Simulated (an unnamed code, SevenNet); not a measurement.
## Ladder of methods for the equilibrium lattice constant a of antifluorite Li₂Te

Reference value: 6.517 Å (measured, temperature not stated, no zero-point or thermal correction; as tabulated in Syrotyuk et al. (2015), arXiv:1510.06546).

```tsv
level (code)	value (Å)	difference (%)
SevenNet-0	6.505	-0.18
LDA (unnamed code)	6.344	-2.65
PBE (unnamed code)	6.515	-0.03
PBEsol (unnamed code)	6.444	-1.12
PBEsol+SOC (unnamed code)	6.445	-1.10
r²SCAN (unnamed code)	6.512	-0.08
r²SCAN+SOC (unnamed code)	6.513	-0.06
PBE0 (unnamed code)	6.482	-0.54
Hartree–Fock (unnamed code)	6.692	+2.69
```

The reference's temperature isn't stated, so close values are not ranked against it. Off by more than 2.50 %, or 3.50 % on the side where a correction would as a rule narrow the miss (bounds picked here): Hartree–Fock (+2.69 %).

The measured value isn't corrected to a static lattice, so vibrations enter the comparison. A static lattice is as a rule a little smaller than the measured one.  Cutoffs and k meshes differ between the levels. The unnamed code's density-functional and Hartree–Fock values are scalar-relativistic unless marked +SOC, with PAW data made under PBE.

Machine-learned potentials (SevenNet-0) are trained on DFT data: a solid inside that data is no test of them.

Differences are worked out from the printed values.

The unnamed code is a quantum-chemistry and plane-wave program.
